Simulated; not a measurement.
## Point defects in K

The parent structure is a 12-atom supercell of K in the bcc (W type) structure (space group Im-3m, No. 229; a = 5.2124 Å) at its relaxed geometry.

One neutral defect a cell, atoms relaxed at fixed cell.

Computed with PBEsol, no spin-orbit coupling, earlier PAW set.

| change | pressure | largest displacement of a host atom from its site in the perfect cell |
|---|---|---|
| perfect supercell | 0.0 GPa | – |
| Li interstitial (started 2.63 Å from the nearest host atom), unshaken start | 0.2 GPa | 1.77 Å |
| Li interstitial (started 2.75 Å from the nearest host atom) | 0.2 GPa | 0.83 Å |
| H interstitial (started 2.63 Å from the nearest host atom) | 0.0 GPa | 0.52 Å |
| Rb on a K site | 0.1 GPa | 0.06 Å |
| Cs on a K site, symmetric start | 0.2 GPa | 0.11 Å |

The two Li interstitials started from different sites and ended with different distortions of the host (1.77 and 0.83 Å). The displacement thus depends on the start, and neither run is shown to be the lowest arrangement.

In so small a cell the defect repeats within a few atomic spacings: this is an ordered compound, not a dilute defect. The Cs defect, with its symmetric start, kept the site's symmetry and may sit on a saddle. The Li interstitial with the unshaken start sat on a site without symmetry; the others started slightly shaken. All final runs are without spin polarisation.
